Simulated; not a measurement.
Functionals compared on a constructed model of the (0001) surface of hcp Ti, a pseudomorphic layer of Cu in the host's stacking (bottom of the slab: a bare face, its two planes held), in the program (plane waves, PAW). The structure was relaxed with PBE; the other rows are single points on it. Cutoff 420 eV (500 eV for r2SCAN).

Set-up: 7 atoms, 14.2 Å thick at the start; mesh 15x15x1; 0.1 eV smearing; dipole correction on; 2 atoms held, the rest relaxed; start symmetry kept, larger cells not searched; no spin, no spin-orbit, no U. It is one candidate, not shown to be the stable structure of the face. These notes are the PBE run's.

```json
[
 {"functional": "PBE", "work function of the top face (eV)": "3.73", "rough cost of the single point": "–"},
 {"functional": "RPBE", "work function of the top face (eV)": "(withheld)", "rough cost of the single point": "about 50 core-seconds (a rough figure)"},
 {"functional": "r2SCAN", "work function of the top face (eV)": "3.66", "rough cost of the single point": "about 90 core-seconds (a rough figure)"}
]
```

**Question.** Complete the blanks.

**Answer.** 
- RPBE, work function of the top face (eV): 3.55

The program is a first-principles code.
